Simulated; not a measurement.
Functionals compared on F on monolayer 1H WS2, one in a 3x3 cell, started at the site 'bridge S-S (span 3.2 Å)', in the program (plane waves, PAW). The structure was relaxed with PBE; the other rows are single points on it, each with its references at the same level. Cutoff 420 eV (500 eV for r2SCAN). The points keep PBE's geometry, so the relaxation of a polaron and the settling of charge on one site are left out.

Host crystal: monolayer 1H WS2, with a band gap (PBE, scalar-relativistic without spin-orbit coupling).

Set-up: 28 atoms; mesh 2x2x1; 0.01 eV smearing; dipole correction on; 1 atoms held, the rest relaxed; no symmetry held; spin-polarised, ending with about 1.0 μB a cell; orders that need a larger cell were not tried, no spin-orbit, no U, no dispersion correction. At the end it is bonded to S. In PBE it is, or lies within 0.03 eV of, the lowest of the starts that converged. These notes are the PBE run's. r2SCAN: The program's check for a lower electronic state was not made. Adsorption energies are against ½ F2(g). A negative adsorption energy means that the adsorbate is more stable on the surface than in its reference.

```csv
functional,adsorption energy (eV),magnetic moment of the cell (μB),rough cost of the single point
PBE,-0.40,1.00,–
RPBE,-0.28,1.00,about 2.0 core-minutes (a rough figure)
r2SCAN,-0.38,1.00,roughly 4 core-minutes
```

The program is an electronic-structure code.
